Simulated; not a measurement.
# A computed series for GaAs: response to strain

Take GaAs in the zinc blende structure (space group F-43m, No. 216; a = 5.659 Å) as the base. Axes: x, y, z lie along the cube axes.

Strains are applied to the cell and any free atomic positions relax; under biaxial strain the out-of-plane vector relaxes too.

All numbers come from PBEsol, PAW, 420 eV (no spin-orbit coupling).

Candidates:
(a) biaxial strain −1.25 %, plane normal [111], relaxed out of plane
(b) biaxial strain +0.42 %, plane normal [111], relaxed out of plane
(c) biaxial strain −2.08 %, plane normal [111], relaxed out of plane
(d) biaxial strain +2.50 %, plane normal [111], relaxed out of plane
(e) biaxial strain −0.83 %, plane normal [111], relaxed out of plane

Before the change:

The band gap is 0.42 eV.

### Question
Order them by band gap, highest first.

### Answer
(c) biaxial strain −2.08 %, plane normal [111], relaxed out of plane (0.54 eV), (a) biaxial strain −1.25 %, plane normal [111], relaxed out of plane (0.50 eV), (e) biaxial strain −0.83 %, plane normal [111], relaxed out of plane (0.48 eV), (b) biaxial strain +0.42 %, plane normal [111], relaxed out of plane (0.34 eV), (d) biaxial strain +2.50 %, plane normal [111], relaxed out of plane (0.11 eV)

No phonon test of stability was made. A zero or small gap of GaAs under biaxial strain +2.50 %, plane normal [111], relaxed out of plane can be the functional's error rather than a property of the material.
